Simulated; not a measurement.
A geometry from early in the relaxation of Ni on the (000-1) surface of 4H silicon carbide (H on every top atom; a constructed slab, bottom: 1 H on 1 bottom sites), one in a cell of 33 Å², started at the site 'hollow H-H-H over Si at depth 4.2 Å'.

Host crystal: 4H silicon carbide, with a band gap (PBE, scalar-relativistic without spin-orbit coupling).

```
CELL_PARAMETERS angstrom
      6.18818     0.00000     0.00000
     -3.09409     5.35912     0.00000
      0.00000     0.00000    30.00000
ATOMIC_POSITIONS crystal
  Si 0.33333 0.16667 0.36876
  Si 0.33333 0.66667 0.36876
  Si 0.83333 0.16667 0.36876
  Si 0.83333 0.66667 0.36876
  C  0.00000 0.00000 0.38989
  C  0.00000 0.50000 0.38989
  C  0.50000 0.00000 0.38989
  C  0.50000 0.50000 0.38989
  Si 0.00000 0.00000 0.45303
  Si 0.00000 0.50000 0.45303
  Si 0.50000 0.00000 0.45303
  Si 0.50000 0.50000 0.45303
  C  0.16667 0.33333 0.47405
  C  0.16667 0.83333 0.47405
  C  0.66667 0.33333 0.47405
  C  0.66667 0.83333 0.47405
  Si 0.16667 0.33333 0.53743
  Si 0.16667 0.83333 0.53743
  Si 0.66667 0.33333 0.53743
  Si 0.66667 0.83333 0.53743
  C  0.00000 0.00000 0.55871
  C  0.00000 0.50000 0.55871
  C  0.50000 0.00000 0.55871
  C  0.50000 0.50000 0.55871
  Si 0.00000 0.00000 0.62187
  Si 0.00000 0.50000 0.62187
  Si 0.50000 0.00000 0.62187
  Si 0.50000 0.50000 0.62187
  C  0.33333 0.16667 0.64175
  C  0.33333 0.66667 0.64175
  C  0.83333 0.16667 0.64175
  C  0.83333 0.66667 0.64175
  H  0.33333 0.16667 0.31875
  H  0.33333 0.66667 0.31875
  H  0.83333 0.16667 0.31875
  H  0.83333 0.66667 0.31875
  H  0.33333 0.16667 0.67861
  H  0.33333 0.66667 0.67861
  H  0.83333 0.16667 0.67861
  H  0.83333 0.66667 0.67861
  Ni 0.16667 0.33333 0.70461
```

Slab: 41 atoms, 10.8 Å thick at the start with caps and adatoms under the adsorbate (thin: gaps and levels are the slab's own); k 4x4x1, smearing 0.01 eV, dipole-corrected; one frame; held to the start's symmetry, so lower structures may exist; spin-polarised, no spin-orbit, no U, no dispersion correction.

Question: Which of the free atoms feel forces over three tenths of the largest in PBE, and what are they? Held atoms (counted from 1): 1, 2, 3, 4, 5, 6, 7, 8, 9, 10, 11, 12, 13, 14, 15, 16, 33, 34, 35, 36.

Answer: 

| atom | Fx (eV/Å) | Fy | Fz |
|---|---|---|---|
| H37 | 0.13 | -0.07 | 0.91 |
| H38 | 0.00 | 0.15 | 0.91 |
| H39 | -0.13 | -0.07 | 0.91 |
| C29 | -0.25 | 0.14 | -0.73 |
| C30 | 0.00 | -0.29 | -0.73 |
| C31 | 0.25 | 0.14 | -0.73 |
| Ni41 | 0.00 | 0.00 | -0.49 |
